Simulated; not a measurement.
Formation energies of neutral defects against the elements (graphite for carbon, diatomic gases, S8), in zinc-blende ZnS (eV), each at one geometry relaxed with PBE and evaluated with PBE, r2SCAN. Set-up: 64-site cell; 2×2×2 shifted k-points; charged states image-corrected; no spin–orbit coupling; no Hubbard U; energies good to tenths of an eV; flagged in the runs: for some of the defects a strain field that reaches the edge of the cell. The rows are drawn at random from this host's settled ones; left out are rows whose spin state changes with the functional.

```tsv
defect	PBE	r2SCAN
Au on the Zn site	2.81	3.11
Cd on the Zn site	0.49	0.38
Sn on the Zn site	2.21	2.38
Fe on the Zn site	1.46	1.15
Mg on the Zn site	-1.13	-1.31
S vacancy	3.62	4.37
O on the S site	-0.54	-0.26
```

PBE less r2SCAN: over the 7 rows with both numbers, mean -0.13 eV, median -0.16 eV, mean size 0.30 eV, from -0.75 to 0.31 eV.
